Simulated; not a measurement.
The band gap in a series of structures.

Cell A: BaZrO3 (cubic perovskite, Pm-3m), 5 atoms in the cell, k-point mesh 8×8×8 on the run's own vectors.
```
BaZrO3
1.0
    4.22701     0.00000     0.00000
    0.00000     4.22701     0.00000
    0.00000     0.00000     4.22701
Ba Zr O
1 1 3
Direct
  0.00000   0.00000   0.00000
  0.50000   0.50000   0.50000
  0.50000   0.00000   0.50000
  0.00000   0.50000   0.50000
  0.50000   0.50000   0.00000
```

Cell B: KTaO3 (cubic perovskite, Pm-3m), 5 atoms in the cell, k-point mesh 8×8×8 on the run's own vectors.
```yaml
crystal:
  lattice:
    - [4.02320, 0.00000, 0.00000]
    - [0.00000, 4.02320, 0.00000]
    - [0.00000, 0.00000, 4.02320]
  atoms:
    - { symbol: K, position: [0.50000, 0.50000, 0.50000] }
    - { symbol: Ta, position: [0.00000, 0.00000, 0.00000] }
    - { symbol: O, position: [0.00000, 0.50000, 0.00000] }
    - { symbol: O, position: [0.50000, 0.00000, 0.00000] }
    - { symbol: O, position: [0.00000, 0.00000, 0.50000] }
```

Cell C: SrTiO3 (cubic perovskite, Pm-3m), 5 atoms in the cell; spin state with PBE: run without spin, k-point mesh 10×10×10 on the run's own vectors.
SrTiO3 is modelled in the cubic space group Pm-3m (No. 221), the cubic perovskite structure, Pearson symbol cP5. Lattice parameters: a = b = c = 3.9365 Å, α = β = γ = 90.00°. Sr on 1a sees 12 O at 2.784 Å (cuboctahedral). Ti on 1b is surrounded by 6 O at 1.968 Å (octahedral). O on 3c has 2 Ti at 1.968 Å and 4 Sr at 2.784 Å (octahedral). (Neighbours: up to the widest gap in distance over summed covalent radii, below 1.35, at either atom; cation-cation and far metal-metal contacts left out.)

All numbers come from an electronic-structure code, plane waves with PAW, its PAW set soft_1, cutoff 420 eV, 500 eV for r2SCAN. The structures are at rest with PBE; other levels are single points on them. Neutral cells; Fermi-Dirac smearing of at most 0.05 eV in the solids, energies taken to zero width. The lattices are those relaxed with PBE, so at other levels the solids can be strained, which adds to the spread. Cells are local rest points, mostly with their start's symmetry. Spin-orbit coupling is left out. A dispersion term ran beside these levels; it doesn't touch the electrons. Gaps are highest filled to lowest empty Kohn-Sham level on the run's k-point mesh, states of defects and surfaces included; edges off the mesh make the true gap smaller, and under 0.08 eV counts as none.

Problem. Predict the band gap (eV) of each cell with r2SCAN.

Solution. 
```
cell           r2SCAN
----  ---------------
A     3.69 (indirect)
B     2.57 (indirect)
C     2.21 (indirect)
```

With r2SCAN the value is lowest for C and highest for A.

Problem. How do the other levels compare?

Solution. 
```csv
system,PBE
A,3.19 (indirect)
B,2.17 (indirect)
C,1.85 (indirect)
```

With PBE the value is lowest for C and highest for A.
